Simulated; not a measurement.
Take AgCl in the rock salt structure (space group Fm-3m, No. 225; a = 5.611 Å) as the base. Axes: x, y, z lie along the cube axes.

Computed with PBE (plane waves to 420 eV, PAW, spin-orbit coupling left out).

Before the change:

The smallest direct gap is 2.88 eV.

Modification: a free-standing slab of 1 layer (2 atoms, 2 a layer) is cut normal to the z axis, with 15 Å of vacuum and the in-plane cell held at bulk; forces were under the threshold from the start, so the atoms kept their bulk positions.

**Question.** Predict the new smallest direct gap.

**Answer.** The smallest direct gap rises by 0.33 eV, from 2.88 eV to 3.21 eV.

**Question.** What happens to the gap character?

**Answer.** The gap character is indirect, X → Γ.

Gaps are read on the SCF mesh and a high-symmetry path. Whether these cells are dynamically stable was not tested. k-point labels follow each cell's own Brillouin zone.

The program is an electronic-structure code.
